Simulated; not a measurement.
L1₂ (Cu3Au-type) Pd3Fe was calculated with HSE06 (plane waves, PAW).

Settings: plane-wave cutoff 460 eV, 8×8×8 k mesh, Fermi–Dirac smearing 0.05 eV, spin-polarised with parallel moments, scalar-relativistic PAW data made under PBE.

The cell has the measured lattice: a = b = c = 3.8490 Å, α = β = γ = 90.00°.

Question: Predict the magnetic moment (largest site, within a sphere).

Answer: 
* **magnetic moment (largest site, within a sphere)**: 3.83 μB

Note: cell and atoms aren't relaxed at this level (pressure 3.0 GPa).

Moments are spin moments.

The computed numbers hold no vibrational or temperature effects.

The result took roughly 15 core-minutes.
